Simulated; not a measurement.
Band offsets of ZnS less GaP at a (10-10) junction, both in the wurtzite type (GaP and ZnS held in this type, which need not be the stable form) on the lattice of GaP, plain interfaces, from a 4/4 superlattice relaxed at PBE. Every level ran on that geometry; hybrids on coarser meshes.

Levels used, each named beside its values: PBE (plane waves to 420 eV, PAW); r2SCAN (plane waves to 500 eV, PAW); HSE06 (plane waves to 420 eV, PAW); HSE06 with spin-orbit coupling (plane waves to 420 eV, PAW). Geometries and values that name no level are of the first. Values not marked SOC have no spin–orbit coupling; PBE gaps are too small against experiment. Its k-point mesh 6×4×1, Fermi–Dirac width 0.01 eV. HSE06 ran on meshes of its own (5×3×3, 4×3×1, 4×3×3); its edges and gaps are taken over the mesh and over extra points off it, mostly where PBE has its edges.

| level | valence offset (eV) | conduction offset (eV) | alignment |
|---|---|---|---|
| PBE | -0.84 | – | – |
| r2SCAN | -0.91 | -0.07 | type II |
| HSE06+SOC | [?] | [?] | – |

Fill in the missing entries.


- HSE06+SOC, valence offset (eV): -1.14
- HSE06+SOC, conduction offset (eV): -0.07

Against the last row, PBE's valence offset differs by +0.30 eV (PBE less that row).
